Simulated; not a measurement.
A self-consistent single point of the (001) slab of Lu (cut from a parent of space group no. 194; 4 atoms in the cell) with the unnamed code.

Method: PBE, PAW files (plane waves; the unnamed code).

```
CELL_PARAMETERS angstrom
      3.51805     0.00000     0.00000
     -1.75903     3.04672     0.00000
      0.00000     0.00000    20.16920
ATOMIC_POSITIONS crystal
  Lu 0.34259 0.67595 0.43351
  Lu 0.66159 0.32458 0.29672
  Lu 0.33635 0.66987 0.70202
  Lu 0.65948 0.32961 0.56775
```

Reference input (self-consistent single point, DFT, PBE, plane waves, PAW files): basis.ecutwfc = 420 eV; kpoints.mp_grid.grid = 10 10 1; hamiltonian.xc = pbe; hamiltonian.pseudopotentials = {kind: paw} (the program's default PAW files); scf.occupations.method = methfessel_paxton; scf.occupations.width = 0.2 eV. This run's input differs from it in these lines:

```diff
@@ -23,3 +23,3 @@
   occupations:
-    method: methfessel_paxton
+    method: cold
     width: 0.2
```

Output, abridged:

```
SCF iter   1: F=—  HF=-58932.786662 eV  |F-HF|=—  |Δ(HF+E_count)|=         —  Δρ=2.32e-2  dr2=2.51e1  ethr=3.10e-3  ⟨swp⟩=8.0  Hψ=12492  notcnv=0
all-band conjugate gradients solve this SCF's bands
preconditioner: auto → LDOS
SCF iter   2: F=—  HF=-58931.592653 eV  |F-HF|=—  |Δ(HF+E_count)|=    1.19e0  S|Δr|=    0.00e0  Δρ=2.29e-2  dr2=1.64e1  ethr=3.10e-3  ⟨swp⟩=6.4  Hψ=7483  notcnv=0  defer=200
   [... lines left out ...]
SCF iter  12: F=—  HF=-58930.870634 eV  |F-HF|=—  |Δ(HF+E_count)|=   2.01e-7  S|Δr|=    0.00e0  Δρ=5.52e-6  dr2=3.18e-7  ethr=2.43e-9  ⟨swp⟩=2.2  Hψ=4205  notcnv=0  defer=147
SCF iter  13: F=—  HF=-58930.870634 eV  |F-HF|=—  |Δ(HF+E_count)|=   4.40e-8  S|Δr|=    0.00e0  Δρ=6.04e-6  dr2=1.28e-7  ethr=1.00e-10  ⟨swp⟩=19.3  Hψ=26552  notcnv=0
SCF iter  14: F=-58930.870634 eV  HF=-58930.870634 eV  |F-HF|=2.22e-8  |Δ(HF+E_count)|=   4.64e-8  S|Δr|=    0.00e0  Δρ=2.26e-6  dr2=1.42e-8  ethr=1.00e-10  ⟨swp⟩=7.9  Hψ=17343  notcnv=0
SCF 1 converged in 14 iterations: F = -58930.870634 eV  dr2 = 1.42e-8
Stability not checked (fill_not_monotonic)
Free energy (F): -58930.870634 eV
Internal energy: -58930.844245 eV  (E = F + TS)
E sigma→0 (E₀):  -58930.861838 eV
Entropy (-TS):   -0.026389 eV (-6.597 meV/atom)
Fermi energy:    6.023779 eV
--- Forces (eV/Å), atoms counted from 1 ---
  atom   1  Lu    -0.04040216    -0.07336964    -0.26974956
  atom   2  Lu     0.01298771     0.04114147     0.16663008
  atom   3  Lu    -0.01868330    -0.01449825    -0.07583025
  atom   4  Lu     0.04609740     0.04672643     0.17895548
--- Stress (GPa, compression-positive) ---
       -1.186492      -0.045866      -0.009036
       -0.045866      -1.061186      -0.048560
       -0.009036      -0.048560      -0.283947
  P = ⅓ Tr σ = -0.8439 GPa (-8.439 kbar)
  The stress holds the Pulay correction. Without it, at fixed plane waves, as pw.x and ABINIT print it: P = -0.8705 GPa
```

The run converged in 14 iterations. Against the reference run the free energy hardly moves (within 1 meV/atom) and the largest force goes from 0.274 to 0.282 eV/Å.

The starting cell comes from a database of computed structures (which also holds hypothetical and non-ambient phases and stackings), without a prior relaxation at this level. The slab is cut from that crystal, and its faces are unrelaxed. Its atoms were displaced at random. Spin-orbit coupling is off.

Cost on one core of a shared machine: roughly 80 s.

Keys are those of the unnamed code.
